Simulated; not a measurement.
# CdTe in the rock salt structure (space group Fm-3m, No. 225; a model cell)

```cif
data_CdTe
_chemical_formula_sum 'Cd1 Te1'
_space_group_name_H-M_alt 'P 1'
_space_group_IT_number 1
_cell_length_a 4.25839
_cell_length_b 4.25839
_cell_length_c 4.25839
_cell_angle_alpha 60.000
_cell_angle_beta 60.000
_cell_angle_gamma 60.000
loop_
_space_group_symop_operation_xyz
  'x, y, z'
loop_
_atom_site_label
_atom_site_type_symbol
_atom_site_fract_x
_atom_site_fract_y
_atom_site_fract_z
_atom_site_occupancy
Cd1 Cd 0.50000 0.50000 0.50000 1
Te1 Te 0.00000 0.00000 0.00000 1
```

Method: plane-wave PAW DFT at the PBE-D3(BJ) level (unnamed code 420 eV), no spin-orbit coupling. Settings: 13×13×13 k-points, 0.05 eV Fermi–Dirac smearing.

The volume per atom is 27.30 Å³ and the density is 7.30 g/cm³. The band gap is zero and the total energy comes out as -7617.921 eV/atom (σ→0; compares only within this code and set-up).

Stability against distortions was not tested. The base started in Pnma and relaxed to Fm-3m at this level. The final runs are not spin-polarised. This is not the structure that CdTe has at room temperature and ambient pressure.
